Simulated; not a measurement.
```xyz
36
Lattice="3.3711 0.0000 0.0000 0.0000 3.3711 0.0000 0.0000 0.0000 43.3410" Properties=species:S:1:pos:R:3 pbc="T T T"
Ca     0.0000     0.0000    -0.0286
O      1.6856     1.6856     0.0249
Ca     1.6856     1.6856     2.4324
O      0.0000     0.0000     2.4282
Ca     0.0000     0.0000     4.8649
O      1.6856     1.6856     4.8652
Ca     1.6856     1.6856     7.2986
O      0.0000     0.0000     7.2989
Ca     0.0000     0.0000     9.7330
O      1.6856     1.6856     9.7330
Ca     1.6856     1.6856    12.1674
O      0.0000     0.0000    12.1671
Ca     0.0000     0.0000    14.6011
O      1.6856     1.6856    14.6008
Ca     1.6856     1.6856    17.0336
O      0.0000     0.0000    17.0378
Ca     0.0000     0.0000    19.4946
O      1.6856     1.6856    19.4411
Cd     1.6856     1.6856    21.8750
O      0.0000     0.0000    21.8740
Cd     0.0000     0.0000    24.2507
O      1.6856     1.6856    24.2488
Cd     1.6856     1.6856    26.6345
O      0.0000     0.0000    26.6344
Cd     0.0000     0.0000    29.0188
O      1.6856     1.6856    29.0189
Cd     1.6856     1.6856    31.4035
O      0.0000     0.0000    31.4035
Cd     0.0000     0.0000    33.7881
O      1.6856     1.6856    33.7880
Cd     1.6856     1.6856    36.1724
O      0.0000     0.0000    36.1725
Cd     0.0000     0.0000    38.5563
O      1.6856     1.6856    38.5582
Cd     1.6856     1.6856    40.9319
O      0.0000     0.0000    40.9329
```

Computed with PBE (plane waves to 420 eV, PAW). Spin–orbit coupling is left out; PBE gaps are too small against experiment. Its k-point mesh 9×9×1, Fermi–Dirac width 0.01 eV.

This cell holds two materials in layers. Name them, and give its gap.

A (001) superlattice of 9 layers of CaO and 9 of CdO (both in the rock salt type), in-plane lattice that of CdO; the cell holds Ca9O18Cd9.
| Quantity | Value |
|---|---|
| strain of bulk CaO held on this lattice, in plane and along the normal | -1.32 %, then +0.77 % |
| PBE gap of the superlattice over the mesh and listed points off it | under 0.05 eV |
